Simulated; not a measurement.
**GaN: response to strain**

Start from GaN in the zinc blende structure (space group F-43m, No. 216; a = 4.549 Å). Axes: x, y, z lie along the cube axes.

Strains are applied to the cell and any free atomic positions relax; under biaxial strain the out-of-plane vector relaxes too.

Levels (PAW): PBE (420 eV, no SOC); r2SCAN (500 eV, scalar-relativistic without spin-orbit coupling); HSE06 (420 eV, scalar-relativistic without spin-orbit coupling); PBE+SOC (420 eV, spin-orbit coupling included).

Band gaps by level, all at the geometries relaxed with PBE:

| case | PBE | r2SCAN | HSE06 | PBE+SOC |
|---|---|---|---|---|
| base | 1.54 eV | 1.94 eV | 2.75 eV | 1.54 eV |
| biaxial strain −1.06 %, plane normal [001], relaxed out of plane | 1.57 eV | 1.98 eV | 2.79 eV | 1.57 eV |
| biaxial strain +0.59 %, plane normal [001], relaxed out of plane | 1.47 eV | 1.87 eV | 2.67 eV | 1.47 eV |
| uniaxial strain ε_xx = +0.53 % | 1.50 eV | 1.90 eV | 2.70 eV | 1.49 eV |
| uniaxial strain ε_xx = +1.91 % | 1.39 eV | 1.78 eV | 2.58 eV | 1.39 eV |
| tensor shear ε_xz = −3.02 % | 1.28 eV | 1.67 eV | 2.49 eV | 1.28 eV |

Single points use the geometry relaxed with PBE. The spin-orbit shifts are approximate. Whether these cells are dynamically stable was not tested. This is not the structure that GaN has at room temperature and ambient pressure.
